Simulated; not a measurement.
```yaml
crystal:
  lattice:
    - [3.27949, 0.00000, 0.00000]
    - [0.00000, 5.29381, 0.00000]
    - [0.00000, 0.00000, 25.56825]
  atoms:
    - { symbol: Zn, position: [0.00000, 0.99081, 0.00290] }
    - { symbol: O, position: [0.00000, 0.37011, 0.00702] }
    - { symbol: Zn, position: [0.50000, 0.49408, 0.04311] }
    - { symbol: O, position: [0.50000, 0.87188, 0.04073] }
    - { symbol: Zn, position: [0.50000, 0.99270, 0.11486] }
    - { symbol: O, position: [0.50000, 0.37146, 0.11682] }
    - { symbol: Zn, position: [0.00000, 0.49302, 0.15362] }
    - { symbol: O, position: [0.00000, 0.87188, 0.15205] }
    - { symbol: Zn, position: [0.00000, 0.99302, 0.22604] }
    - { symbol: O, position: [0.00000, 0.37188, 0.22761] }
    - { symbol: Zn, position: [0.50000, 0.49270, 0.26479] }
    - { symbol: O, position: [0.50000, 0.87146, 0.26284] }
    - { symbol: Zn, position: [0.50000, 0.99408, 0.33655] }
    - { symbol: O, position: [0.50000, 0.37188, 0.33893] }
    - { symbol: Zn, position: [0.00000, 0.49081, 0.37676] }
    - { symbol: O, position: [0.00000, 0.87011, 0.37264] }
    - { symbol: Cd, position: [0.00000, 0.98302, 0.45500] }
    - { symbol: O, position: [0.00000, 0.40691, 0.45192] }
    - { symbol: Cd, position: [0.50000, 0.47957, 0.50811] }
    - { symbol: O, position: [0.50000, 0.90664, 0.50991] }
    - { symbol: Cd, position: [0.50000, 0.98044, 0.59318] }
    - { symbol: O, position: [0.50000, 0.40811, 0.59179] }
    - { symbol: Cd, position: [0.00000, 0.47985, 0.64755] }
    - { symbol: O, position: [0.00000, 0.90752, 0.64867] }
    - { symbol: Cd, position: [0.00000, 0.97985, 0.73211] }
    - { symbol: O, position: [0.00000, 0.40752, 0.73099] }
    - { symbol: Cd, position: [0.50000, 0.48044, 0.78648] }
    - { symbol: O, position: [0.50000, 0.90811, 0.78787] }
    - { symbol: Cd, position: [0.50000, 0.97957, 0.87155] }
    - { symbol: O, position: [0.50000, 0.40664, 0.86975] }
    - { symbol: Cd, position: [0.00000, 0.48302, 0.92466] }
    - { symbol: O, position: [0.00000, 0.90691, 0.92774] }
```

Computed with PBE (plane waves to 420 eV, PAW). Scalar-relativistic, without spin–orbit coupling; PBE gaps are too small against experiment. Its k-point mesh 9×6×2, Fermi–Dirac width 0.01 eV.

Task: This cell holds two materials in layers. Name them, and give its gap.

Result: A (10-10) superlattice of 4 layers of ZnO and 4 of CdO (both in the wurtzite type), in-plane lattice that of ZnO; the cell holds Zn8O16Cd8 (CdO held in this type, which need not be the stable form).
| Item | Value |
|---|---|
| strain of bulk CdO held on this lattice, in plane and along the normal | -10.64 and -8.67 %, then +11.86 % |
| PBE gap of the superlattice over the mesh and listed points off it | under 0.05 eV |
